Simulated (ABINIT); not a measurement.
Input and output of a self-consistent single point for TcN (P4_2/mmc, 4 atoms in the cell) (ABINIT)

Level of theory: PBEsol, norm-conserving pseudopotentials (PseudoDojo nc-sr-04 PBEsol standard) (plane waves; ABINIT).

Input:

```
# TcN, PseudoDojo nc-sr-04 PBEsol standard
pp_dirpath "./"
pseudos "Tc.upf, N.upf"
acell 2.6614860000 2.6614860000 6.0218450000 Angstrom
rprim
         1.0000000000    0.0000000000    0.0000000000
         0.0000000000    1.0000000000    0.0000000000
         0.0000000000    0.0000000000    1.0000000000
natom 4
ntypat 2
znucl 43 7
typat 1 1 2 2
xred
         0.5000000000    0.0000000000    0.5000000000
         0.0000000000    0.5000000000    0.0000000000
         0.0000000000    0.0000000000    0.7500000000
         0.0000000000    0.0000000000    0.2500000000
ecut 42 Ha
ixc -116133
occopt 3
tsmear 0.00367493
nband 27
kptopt 1
ngkpt 8 8 4
nshiftk 1
shiftk 0 0 0
nstep 80
toldfe 1.0e-09
prtwf 0
prtden 0
enunit 1
```

Output, abridged:

```
 Symmetries : space group P4_2/m m c (#131); Bravais tP (primitive tetrag.)

 -outvars: echo values of preprocessed input variables --------
            acell      5.0294796465E+00  5.0294796465E+00  1.1379637865E+01 Bohr
             ecut      4.20000000E+01 Hartree
           enunit           1
              ixc     -116133
         kptrlatt        8    0    0      0    8    0      0    0    4
          kptrlen      4.02358372E+01
            natom           4
            nband          27
            ngfft          30      30      72
             nkpt          45
            nstep          80
             nsym          16
           ntypat           2
           occopt           3
          spgroup         131
           toldfe      1.00000000E-09 Hartree
           tsmear      3.67493000E-03 Hartree
            typat      1  1  2  2
             xred      5.0000000000E-01  0.0000000000E+00  5.0000000000E-01
                       0.0000000000E+00  5.0000000000E-01  0.0000000000E+00
                       0.0000000000E+00  0.0000000000E+00  7.5000000000E-01
                       0.0000000000E+00  0.0000000000E+00  2.5000000000E-01
            znucl       43.00000    7.00000

== DATASET  1 ==================================================================

 Real(R)+Recip(G) space primitive vectors, cartesian coordinates (Bohr,Bohr^-1):
 R(1)=  5.0294796  0.0000000  0.0000000  G(1)=  0.1988277  0.0000000  0.0000000
 R(2)=  0.0000000  5.0294796  0.0000000  G(2)=  0.0000000  0.1988277  0.0000000
 R(3)=  0.0000000  0.0000000 11.3796379  G(3)=  0.0000000  0.0000000  0.0878763
 Unit cell volume ucvol=  2.8785551E+02 bohr^3
 Angles (23,13,12)=  9.00000000E+01  9.00000000E+01  9.00000000E+01 degrees

 getcut: wavevector=  0.0000  0.0000  0.0000  ngfft=  30  30  72
         ecut(hartree)=     42.000   => boxcut(ratio)=   2.04460

12 -116133 2 -1 1474                          pspcod,pspxc,lmax,lloc,mmax
     nproj     2     2     2

12 -116133 1 -1 1058                          pspcod,pspxc,lmax,lloc,mmax
     nproj     2     2     0

   1.68460170E+03                                ecore*ucvol(ha*bohr**3)

_setup2: Arith. and geom. avg. npw (full set) are    3742.098    3742.084

--- !BeginCycle
solver: {iscf: 7, nstep: 80, nline: 4, wfoptalg: 0, }
tolerances: {toldfe: 1.00E-09, }
...

     iter   Etot(hartree)      deltaE(h)  residm     vres2
 ETOT  1  -189.84580016742    -1.898E+02 3.498E-01 1.246E+03
 ETOT  2  -187.74003650657     2.106E+00 3.032E-02 9.683E+03
 ETOT  3  -190.27410023513    -2.534E+00 2.202E-02 2.882E+01
 ETOT  4  -190.27946566794    -5.365E-03 3.834E-02 7.996E+00
 ETOT  5  -190.28086371268    -1.398E-03 3.755E-03 1.202E+00
 ETOT  6  -190.28113260017    -2.689E-04 2.696E-03 6.518E-02
 ETOT  7  -190.28114943977    -1.684E-05 1.185E-03 6.988E-04
 ETOT  8  -190.28114959893    -1.592E-07 2.561E-03 1.166E-04
 ETOT  9  -190.28114962499    -2.606E-08 1.054E-03 4.081E-08
 ETOT 10  -190.28114962498     3.070E-12 1.646E-03 3.953E-08
 ETOT 11  -190.28114962500    -1.410E-11 9.145E-04 9.391E-11

 At SCF step   11, etot is converged :
  for the second time, diff in etot=  1.410E-11 < toldfe=  1.000E-09

 Cartesian components of stress tensor (hartree/bohr^3)
  sigma(1 1)= -1.85624440E-04  sigma(3 2)=  0.00000000E+00
  sigma(2 2)= -1.85624440E-04  sigma(3 1)=  0.00000000E+00
  sigma(3 3)= -2.95070084E-04  sigma(2 1)=  0.00000000E+00

 ----iterations are completed or convergence reached----

 reduced coordinates (array xred) for    4 atoms
       0.500000000000      0.000000000000      0.500000000000
       0.000000000000      0.500000000000      0.000000000000
       0.000000000000      0.000000000000      0.750000000000
       0.000000000000      0.000000000000      0.250000000000
 cartesian forces (eV/Angstrom) at end:
    1     -0.00000000000000    -0.00000000000000     0.00000000000000
    2     -0.00000000000000    -0.00000000000000     0.00000000000000
    3     -0.00000000000000    -0.00000000000000    -0.00000000000000
    4     -0.00000000000000    -0.00000000000000     0.00000000000000
 frms,max,avg= 8.8003228E-30 2.6400968E-29   0.000E+00  0.000E+00  0.000E+00 e/A
 length scales=  5.029479646509  5.029479646509 11.379637864687 bohr
              =  2.661486000000  2.661486000000  6.021845000000 angstroms
 Fermi (or HOMO) energy (eV) =  14.17553   Average Vxc (eV)= -13.72786
 Eigenvalues (   eV  ) for nkpt=  45  k points:
 kpt#   1, nband= 27, wtk=  0.00391, kpt=  0.0000  0.0000  0.0000 (reduced coord)
 -53.02505  -53.01384  -25.34810  -25.14530  -24.76723  -24.76723  -24.51644  -24.51644
  -2.34858   -0.18487    5.73647    9.44365    9.74616    9.74972    9.74972   10.21312
  11.57387   13.33934   13.33934   13.46995   14.82780   14.82780   15.95991   16.07901
  20.31501   20.31503   21.27131
 prteigrs : prtvol=0 or 1, do not print more k-points.

--- !EnergyTerms
comment             : Components of total free energy in Hartree
kinetic             :  6.80918613037522E+01
hartree             :  2.94043390070595E+01
xc                  : -3.30361013415615E+01
Ewald energy        : -1.53905127023454E+02
psp_core            :  5.85224748576159E+00
local_psp           : -1.25362425341745E+02
non_local_psp       :  1.86778451897575E+01
internal            : -1.90277360720430E+02
'-kT*entropy'       : -3.78890456717292E-03
total_energy        : -1.90281149624997E+02
total_energy_eV     : -5.17781340376789E+03
band_energy         : -1.11402909038821E+01
...

-Cartesian components of stress tensor (GPa)         [Pressure=  6.5346E+00 GPa]
- sigma(1 1)= -5.46125866E+00  sigma(3 2)=  0.00000000E+00
- sigma(2 2)= -5.46125866E+00  sigma(3 1)=  0.00000000E+00
- sigma(3 3)= -8.68126014E+00  sigma(2 1)=  0.00000000E+00

 Calculation completed.
```

The run converged in 11 iterations.

The starting cell comes from a database of computed structures (which also holds hypothetical and non-ambient phases and stackings), without a prior relaxation at this level. Its lattice was rescaled by a random factor within 2.5 % of one. Spin polarisation is off. With a pressure of about 7 GPa the cell is away from its equilibrium volume at this level.

Cost on one core of a shared machine: roughly 2 min.
